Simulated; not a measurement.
# Sensitivity of a calculation on a (001) slab of LiCl (cut from a parent of space group no. 225; 8 atoms in the cell) to its settings

```yaml
crystal:
  lattice:
    - [3.53003, 0.00000, 0.00000]
    - [-3.53003, 3.53003, 0.00000]
    - [0.00000, 0.00000, 23.62640]
  atoms:
    - { symbol: Cl, position: [0.00000, 0.50000, 0.44620] }
    - { symbol: Cl, position: [0.00000, 0.00000, 0.33860] }
    - { symbol: Cl, position: [0.00000, 0.50000, 0.66140] }
    - { symbol: Cl, position: [0.00000, 0.00000, 0.55380] }
    - { symbol: Li, position: [0.00000, 0.00000, 0.44620] }
    - { symbol: Li, position: [0.00000, 0.50000, 0.33860] }
    - { symbol: Li, position: [0.00000, 0.00000, 0.66140] }
    - { symbol: Li, position: [0.00000, 0.50000, 0.55380] }
```

Base run A: the program with PBE, self-consistent single point.

Its settings: basis.ecutwfc = 30.9 Ry; kpoints.mp_grid.grid = 7 7 1; hamiltonian.xc = pbe; hamiltonian.pseudopotentials = {kind: paw} (the program's default PAW files); scf.occupations.method = cold; scf.occupations.width = 0.0147 Ry; efield.axis = 3; efield.dipole_correction = true.

The starting cell comes from a database of computed structures (which also holds hypothetical and non-ambient phases and stackings), without a prior relaxation at this level. The slab is cut from that crystal, and its faces are unrelaxed. Its lattice was rescaled in the plane by a random factor within 2.5 % of one. Spin polarisation is off, though cut faces can carry moments; a gap of a slab can lie between surface states.

ΔF is the free energy per atom less that of run A. 

Run A gave: largest force (eV/Å) 0.407; gap on the mesh (eV) 5.554; k-points 10.

Runs:
- B: crystal.symmetry.detect: default → false
- C: scf.occupations.method: cold → fixed; scf.occupations.width: 0.0147 Ry → default
- D: kpoints.mp_grid.grid: 7 7 1 → 3 3 1
- E: vacuum of 3 angstrom (first run: 16 Å)
- F: kpoints.mp_grid.grid: 7 7 1 → 6 6 1
- G: scf.convergence.dr2_threshold: default (1e-07 eV) → 0.001 eV
- H: scf.mixing.preconditioner: default (the program chose Resta) → local_kerker

### Question
What does run G change against A?

### Answer
The free energy hardly moves (within 1 meV/atom), the largest force stays at 0.407 eV/Å and the gap on the mesh goes from 5.554 to 5.534 eV.

### Question
What does run E change against A?

### Answer
The free energy drops by 18.7 meV/atom, the largest force goes from 0.407 to 0.339 eV/Å and the gap on the mesh goes from 5.554 to 6.308 eV.

### Question
What does run D change against A?

### Answer
The free energy goes up by 12.0 meV/atom, the largest force goes from 0.407 to 0.397 eV/Å and the gap on the mesh hardly changes (5.554 to 5.548 eV).

```
run  ΔF (meV/atom)  largest force (eV/Å)  gap on the mesh (eV)  k-points
---  -------------  --------------------  --------------------  --------
A             0.00                 0.407                 5.554        10
B             0.00                 0.407                 5.554        25
C             0.00                 0.407                 5.554        10
D             12.0                 0.397                 5.548         3
E            -18.7                 0.339                 6.308        10
F             0.04                 0.407                 5.564        10
G             0.00                 0.407                 5.534        10
H             0.00                 0.407                 5.553        10
```

Keys are those of the program.
